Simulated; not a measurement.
Start of a relaxation of rock-salt MgO (0 0 1) on zinc-blende InP (0 0 1) (film strained to the substrate, faces as cut), prepared with a machine-learned potential:

```yaml
crystal:
  lattice:
    - [4.21436, 0.00000, -0.00514]
    - [0.00000, 4.21436, 0.00514]
    - [0.31428, 1.79290, 30.45166]
  atoms:
    - { symbol: In, position: [0.98212, 0.92507, 0.18772] }
    - { symbol: In, position: [0.49607, 0.47323, 0.09104] }
    - { symbol: In, position: [0.97145, 0.83862, 0.38193] }
    - { symbol: In, position: [0.47597, 0.38103, 0.28482] }
    - { symbol: In, position: [0.47127, 0.30424, 0.47860] }
    - { symbol: P, position: [0.98539, 0.44589, 0.14202] }
    - { symbol: P, position: [0.44753, 0.99311, 0.04451] }
    - { symbol: P, position: [0.97304, 0.36031, 0.33290] }
    - { symbol: P, position: [0.47929, 0.90214, 0.23674] }
    - { symbol: P, position: [0.96788, 0.23243, 0.52513] }
    - { symbol: P, position: [0.46943, 0.81905, 0.42763] }
    - { symbol: Mg, position: [0.19118, 0.38877, 0.67926] }
    - { symbol: Mg, position: [0.68935, 0.88719, 0.67899] }
    - { symbol: Mg, position: [0.69900, 0.41827, 0.60704] }
    - { symbol: Mg, position: [0.19188, 0.92379, 0.60728] }
    - { symbol: Mg, position: [0.18279, 0.32374, 0.82008] }
    - { symbol: Mg, position: [0.68218, 0.82405, 0.82010] }
    - { symbol: Mg, position: [0.68667, 0.35493, 0.74954] }
    - { symbol: Mg, position: [0.18616, 0.85535, 0.74956] }
    - { symbol: Mg, position: [0.17998, 0.25819, 0.96236] }
    - { symbol: Mg, position: [0.67426, 0.76513, 0.96260] }
    - { symbol: Mg, position: [0.68096, 0.29342, 0.89038] }
    - { symbol: Mg, position: [0.17918, 0.79152, 0.89065] }
    - { symbol: O, position: [0.69140, 0.38671, 0.67985] }
    - { symbol: O, position: [0.18933, 0.88865, 0.67988] }
    - { symbol: O, position: [0.19963, 0.42366, 0.61021] }
    - { symbol: O, position: [0.69235, 0.91672, 0.60930] }
    - { symbol: O, position: [0.68302, 0.32434, 0.81970] }
    - { symbol: O, position: [0.18219, 0.82385, 0.81968] }
    - { symbol: O, position: [0.18682, 0.35531, 0.74993] }
    - { symbol: O, position: [0.68606, 0.85477, 0.74998] }
    - { symbol: O, position: [0.68130, 0.26735, 0.95943] }
    - { symbol: O, position: [0.17385, 0.75966, 0.96034] }
    - { symbol: O, position: [0.18115, 0.29195, 0.88976] }
    - { symbol: O, position: [0.67914, 0.79393, 0.88980] }
```

Computed with PBE (plane waves to 420 eV, PAW). No spin–orbit coupling; the runs are not spin-polarised. Its k-point mesh 6×6×1, Fermi–Dirac width 0.05 eV.

Held fixed: cell quantities a, b, gamma; free forces relaxed under 0.04 eV/Å.

**Question.** What does it relax into, and how much energy is released?

**Answer.** The energy falls by 0.614 eV, and the end has space group P1.

```yaml
crystal:
  lattice:
    - [4.21431, 0.00005, -0.01974]
    - [0.00005, 4.21431, 0.02123]
    - [0.20805, 1.90984, 29.86232]
  atoms:
    - { symbol: In, position: [0.12689, 0.08042, 0.18460] }
    - { symbol: In, position: [0.65652, 0.63022, 0.08416] }
    - { symbol: In, position: [0.12635, 0.97982, 0.38462] }
    - { symbol: In, position: [0.62772, 0.53127, 0.28461] }
    - { symbol: In, position: [0.62542, 0.45811, 0.48509] }
    - { symbol: P, position: [0.14478, 0.60498, 0.13450] }
    - { symbol: P, position: [0.46072, 0.15034, 0.04290] }
    - { symbol: P, position: [0.12690, 0.50469, 0.33457] }
    - { symbol: P, position: [0.62647, 0.05571, 0.23460] }
    - { symbol: P, position: [0.12473, 0.24332, 0.52641] }
    - { symbol: P, position: [0.62562, 0.97185, 0.43467] }
    - { symbol: Mg, position: [0.12224, 0.32849, 0.67808] }
    - { symbol: Mg, position: [0.62231, 0.82901, 0.67661] }
    - { symbol: Mg, position: [0.62364, 0.36376, 0.60558] }
    - { symbol: Mg, position: [0.12351, 0.86449, 0.60314] }
    - { symbol: Mg, position: [0.11987, 0.25866, 0.82087] }
    - { symbol: Mg, position: [0.61977, 0.75872, 0.82066] }
    - { symbol: Mg, position: [0.62104, 0.29367, 0.74903] }
    - { symbol: Mg, position: [0.12103, 0.79379, 0.74899] }
    - { symbol: Mg, position: [0.11680, 0.18748, 0.96666] }
    - { symbol: Mg, position: [0.61743, 0.68882, 0.96422] }
    - { symbol: Mg, position: [0.61874, 0.22406, 0.89168] }
    - { symbol: Mg, position: [0.11851, 0.72340, 0.89317] }
    - { symbol: O, position: [0.62225, 0.32861, 0.67720] }
    - { symbol: O, position: [0.12229, 0.82922, 0.67717] }
    - { symbol: O, position: [0.12367, 0.37142, 0.60413] }
    - { symbol: O, position: [0.62340, 0.86306, 0.60647] }
    - { symbol: O, position: [0.61987, 0.25864, 0.82078] }
    - { symbol: O, position: [0.11974, 0.75869, 0.82080] }
    - { symbol: O, position: [0.12102, 0.29373, 0.74910] }
    - { symbol: O, position: [0.62102, 0.79363, 0.74907] }
    - { symbol: O, position: [0.62438, 0.18804, 0.96582] }
    - { symbol: O, position: [0.11719, 0.68906, 0.96335] }
    - { symbol: O, position: [0.11900, 0.22361, 0.89273] }
    - { symbol: O, position: [0.61840, 0.72356, 0.89268] }
```
